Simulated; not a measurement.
CdSnAs2 in the chalcopyrite structure (space group I-42d, No. 122)

CdSnAs$_{2}$ is modelled in the tetragonal space group I-42d (No. 122), the chalcopyrite structure, Pearson symbol tI16. Conventional cell: a = 6.102 Å, b = 6.102 Å, c = 12.006 Å, α = 90.00°, β = 90.00°, γ = 90.00°. Cd on 4a is coordinated by 4 As at 2.632 Å (tetrahedral). Sn on 4b sees 4 As at 2.624 Å (tetrahedral). As on 8d is surrounded by 2 Sn at 2.624 Å and 2 Cd at 2.632 Å (tetrahedral). (Neighbours: up to the widest gap in distance over summed covalent radii, below 1.35, at either atom; cation-cation and far metal-metal contacts left out.)
(The calculation used a cell of 8 atoms; values per cell refer to that cell.)

Level of theory: PBEsol, without spin-orbit coupling. k-mesh 8×8×8 (Γ-centred); smearing 0.05 eV (Fermi–Dirac).

| Item | Value |
|---|---|
| Volume per atom | 27.94 Å³ |
| Density | 5.66 g/cm³ |
| Separation of the highest filled and lowest empty bands at Γ | 0.10 eV (not the band gap: at right angles to c the filled band rises from Γ and the empty band falls, so the gap is smaller or closed) |
| Total energy | -5940.057 eV/atom (σ→0; compares only within this code and set-up) |

Stability against distortions was not tested. A zero or small gap of CdSnAs2 can be the functional's error rather than a property of the material.
